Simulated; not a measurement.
Surface energy of the (10-13) surface of hcp Lu in its 1x1 cell, outermost plane spacing 1.30 Å in the ideal cut, worked from total energies, which count from the potentials' own zero.

Calculation: PBE (plane waves to 420 eV, PAW).

Slab: 14 atoms, 10.7 Å thick at the start; k 11x4x1, smearing 0.1 eV, dipole-corrected; all atoms relaxed; held to the part of the start's symmetry that mesh and held atoms allow; no spin, no spin-orbit, no U.

| quantity | value |
|---|---|
| slab, Lu14 | -206248.3799 eV |
| bulk cell, Lu2, on the slab's in-plane mesh | -29464.8523 eV |
| area of one face | 37.255 Å² |

Task: What surface energy follows, as the mean over the slab's two faces?

Result: the slab holds N = 7 bulk cells, so E(slab) − N·E(bulk) = 5.587 eV. Divided by 2A = 74.51 Å² this is 75.0 meV/Å², and with 1 eV/Å² = 16.02 J/m², γ = 1.20 J/m².
